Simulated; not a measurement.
# A computed series for ZnS: response to strain

Base system: ZnS in the zinc blende structure (space group F-43m, No. 216).

```xyz
2
Lattice="0.0000 2.7217 2.7217 2.7217 0.0000 2.7217 2.7217 2.7217 0.0000" Properties=species:S:1:pos:R:3 pbc="T T T"
Zn     0.0000     0.0000     0.0000
S      1.3609     1.3609     1.3609
```

Cartesian axes are those of the cell as printed.

Strains are applied to the cell and any free atomic positions relax; under biaxial strain the out-of-plane vector relaxes too.

The values are results of PBE, scalar-relativistic without spin-orbit coupling, not measurements.

Candidates:
(a) biaxial strain −1.50 %, plane normal [001], relaxed out of plane
(b) biaxial strain −1.00 %, plane normal [001], relaxed out of plane
(c) biaxial strain −3.00 %, plane normal [001], relaxed out of plane

Notes on the quantities. in-plane stress: mean in-plane stress (compression positive).

Question: Order them by in-plane stress, lowest first.

Answer: (b) biaxial strain −1.00 %, plane normal [001], relaxed out of plane (+0.9 GPa), (a) biaxial strain −1.50 %, plane normal [001], relaxed out of plane (+1.4 GPa), (c) biaxial strain −3.00 %, plane normal [001], relaxed out of plane (+2.9 GPa)

Stability against distortions was not tested.
